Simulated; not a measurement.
```yaml
crystal:
  lattice:
    - [10.65995, 0.00000, 0.00000]
    - [-5.32997, 9.23179, 0.00000]
    - [0.00000, 0.00000, 29.70000]
  atoms:
    - { symbol: Se, position: [0.23781, 0.04712, 0.30168] }
    - { symbol: Se, position: [0.38052, 0.47579, 0.30160] }
    - { symbol: Se, position: [0.52421, 0.90473, 0.30160] }
    - { symbol: Se, position: [0.66667, 0.33333, 0.30274] }
    - { symbol: Se, position: [0.80931, 0.76219, 0.30168] }
    - { symbol: Se, position: [0.95288, 0.19069, 0.30168] }
    - { symbol: Se, position: [0.09527, 0.61948, 0.30160] }
    - { symbol: In, position: [0.19069, 0.23773, 0.34533] }
    - { symbol: In, position: [0.33333, 0.66667, 0.34509] }
    - { symbol: In, position: [0.47512, 0.09366, 0.34546] }
    - { symbol: In, position: [0.61854, 0.52488, 0.34546] }
    - { symbol: In, position: [0.76227, 0.95296, 0.34533] }
    - { symbol: In, position: [0.90634, 0.38146, 0.34546] }
    - { symbol: In, position: [0.04704, 0.80931, 0.34533] }
    - { symbol: In, position: [0.19077, 0.23746, 0.43945] }
    - { symbol: In, position: [0.33333, 0.66667, 0.43918] }
    - { symbol: In, position: [0.47447, 0.09247, 0.43949] }
    - { symbol: In, position: [0.61800, 0.52553, 0.43949] }
    - { symbol: In, position: [0.76254, 0.95331, 0.43945] }
    - { symbol: In, position: [0.90753, 0.38200, 0.43949] }
    - { symbol: In, position: [0.04669, 0.80923, 0.43945] }
    - { symbol: Se, position: [0.23697, 0.04617, 0.48318] }
    - { symbol: Se, position: [0.37931, 0.47585, 0.48307] }
    - { symbol: Se, position: [0.52415, 0.90346, 0.48307] }
    - { symbol: Se, position: [0.66667, 0.33333, 0.48127] }
    - { symbol: Se, position: [0.80919, 0.76303, 0.48318] }
    - { symbol: Se, position: [0.95383, 0.19081, 0.48318] }
    - { symbol: Se, position: [0.09654, 0.62069, 0.48307] }
    - { symbol: S, position: [0.99822, 0.49863, 0.59196] }
    - { symbol: S, position: [0.16691, 0.83359, 0.59132] }
    - { symbol: S, position: [0.00000, 0.00000, 0.59120] }
    - { symbol: S, position: [0.16641, 0.33332, 0.59132] }
    - { symbol: S, position: [0.33333, 0.66667, 0.59102] }
    - { symbol: S, position: [0.33514, 0.16835, 0.59203] }
    - { symbol: S, position: [0.50137, 0.49959, 0.59196] }
    - { symbol: S, position: [0.66668, 0.83309, 0.59132] }
    - { symbol: S, position: [0.50041, 0.00178, 0.59196] }
    - { symbol: S, position: [0.66667, 0.33333, 0.59310] }
    - { symbol: S, position: [0.83321, 0.66486, 0.59203] }
    - { symbol: S, position: [0.83165, 0.16679, 0.59203] }
    - { symbol: Mo, position: [0.99990, 0.33296, 0.64538] }
    - { symbol: Mo, position: [0.16658, 0.66645, 0.64493] }
    - { symbol: Mo, position: [0.00006, 0.83330, 0.64504] }
    - { symbol: Mo, position: [0.16670, 0.16675, 0.64504] }
    - { symbol: Mo, position: [0.33355, 0.50013, 0.64493] }
    - { symbol: Mo, position: [0.33306, 0.00010, 0.64538] }
    - { symbol: Mo, position: [0.50019, 0.33364, 0.64621] }
    - { symbol: Mo, position: [0.66704, 0.66694, 0.64538] }
    - { symbol: Mo, position: [0.49987, 0.83342, 0.64493] }
    - { symbol: Mo, position: [0.66636, 0.16655, 0.64621] }
    - { symbol: Mo, position: [0.83345, 0.49981, 0.64621] }
    - { symbol: Mo, position: [0.83325, 0.99994, 0.64504] }
    - { symbol: S, position: [0.00146, 0.50022, 0.69921] }
    - { symbol: S, position: [0.16622, 0.83271, 0.69875] }
    - { symbol: S, position: [0.00000, 0.00000, 0.69865] }
    - { symbol: S, position: [0.16729, 0.33351, 0.69875] }
    - { symbol: S, position: [0.33333, 0.66667, 0.69852] }
    - { symbol: S, position: [0.33206, 0.16598, 0.69925] }
    - { symbol: S, position: [0.49978, 0.50125, 0.69921] }
    - { symbol: S, position: [0.66649, 0.83378, 0.69875] }
    - { symbol: S, position: [0.49875, 0.99854, 0.69921] }
    - { symbol: S, position: [0.66667, 0.33333, 0.70005] }
    - { symbol: S, position: [0.83391, 0.66794, 0.69925] }
    - { symbol: S, position: [0.83402, 0.16609, 0.69925] }
```

Computed with PBE+D3(BJ) (plane waves to 420 eV, PAW). Spin–orbit coupling is left out; the runs are not spin-polarised; PBE gaps are too small against experiment. Its k-point mesh 3×3×1, Fermi–Dirac width 0.01 eV. A dipole correction is on.

Name the layers and their stacking, and give its binding, gap and band alignment.

MoS2 (√12×√12) on InSe (√7×√7), twisted by 169.1° (MoS2 trigonal-prismatic (1H); layers strained to one cell).
step of the vacuum level across the stack (top less bottom): -0.02 eV
in-plane strain of MoS2 against the same sheet relaxed alone: -2.4 %
interaction energy of the frozen layers: -20.9 meV/Å²
interaction energy without the D3 term at this geometry: +4.5 meV/Å²
PBE gap over the mesh and listed points off it: 1.47 eV
valence and conduction edges under the vacuum level of the lower face: 5.72 and 4.25 eV
valence and conduction offsets, upper less lower, from the shift of the potential inside the sheets: +0.17 and +0.35 eV
pair of offsets from the separate layers' vacuum levels: +0.16 and +0.34 eV
alignment: type II (staggered) by the separate layers' edges alone. In the stack the layers' valence states mix: the highest one at Γ lies mostly on InSe, above the nearly pure MoS2 states there, so the label does not show that a hole would sit on MoS2.
